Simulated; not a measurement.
Take InSb in the zinc blende structure (space group F-43m, No. 216; a = 6.519 Å) as the base. Axes: x, y, z lie along the cube axes.

The values are results of PBEsol, no spin-orbit coupling, not measurements.

Strains are applied to the cell and any free atomic positions relax.

One change was made to it. Results:

The energy increases by 0.7 meV/atom; the shortest interatomic distance grows by 0.009 Å to 2.832 Å; the pressure (mean of the normal stresses, compression positive) goes from zero to -0.4 GPa.

### Question
What was done to the base?
A. uniaxial strain ε_zz = +1.00 %
B. uniaxial strain ε_zz = −0.50 %
C. uniaxial strain ε_zz = +2.00 %

### Answer
A, uniaxial strain ε_zz = +1.00 %. For comparison, the shortest interatomic distance in the other runs: uniaxial strain ε_zz = −0.50 % gives 2.818 Å; uniaxial strain ε_zz = +2.00 % gives 2.842 Å.

Stability against distortions was not tested. All final runs are without spin polarisation. Gaps under 0.05 eV, about the width of the smearing, are given as zero.
